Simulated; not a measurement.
## Response to strain in ZnSiP2

Start from ZnSiP₂ in the chalcopyrite structure (space group I-42d, No. 122; a = 5.306 Å, c = 10.380 Å). Axes: x, y, z lie along a, b, c of the conventional cell.

Strains are applied to the cell and any free atomic positions relax.

All numbers come from DFT with LDA, PAW potentials and a 420 eV plane-wave cutoff, without spin-orbit coupling.

Notes on the quantities. energy relative to the base: free energy F.

| case | electron mass | band gap | hole mass | energy relative to the base | volume per atom |
|---|---|---|---|---|---|
| base | 1.5 mₑ along c, 0.24 mₑ across (at Γ) | 1.11 eV | 0.17 mₑ along c, 0.36 mₑ across (at Γ) | 0 meV/atom | 18.27 Å³ |
| uniaxial strain ε_xx = +0.75 % | 1.5 mₑ along z, 0.24 mₑ across (at Γ) | 1.10 eV | 0.17 mₑ along z, 0.36 mₑ across (at Γ) | +0.5 meV/atom | 18.40 Å³ |
| uniaxial strain ε_xx = +1.50 % | 1.6 mₑ along z, 0.25 mₑ across (at Γ) | 1.09 eV | 0.16 mₑ along z, 0.36 mₑ across (at Γ) | +1.9 meV/atom | 18.54 Å³ |
| uniaxial strain ε_xx = +2.25 % | 1.6 mₑ along z, 0.25 mₑ across (at Γ) | 1.08 eV | 0.16 mₑ along z, 0.36 mₑ across (at Γ) | +4.3 meV/atom | 18.68 Å³ |
| uniaxial strain ε_xx = +3.00 % | 1.7 mₑ along z, 0.25 mₑ across (at Γ) | 1.07 eV | 0.16 mₑ along z, 0.37 mₑ across (at Γ) | +7.6 meV/atom | 18.82 Å³ |

Effective masses come from finite differences of ±0.01 Å⁻¹. Whether these cells are dynamically stable was not tested.
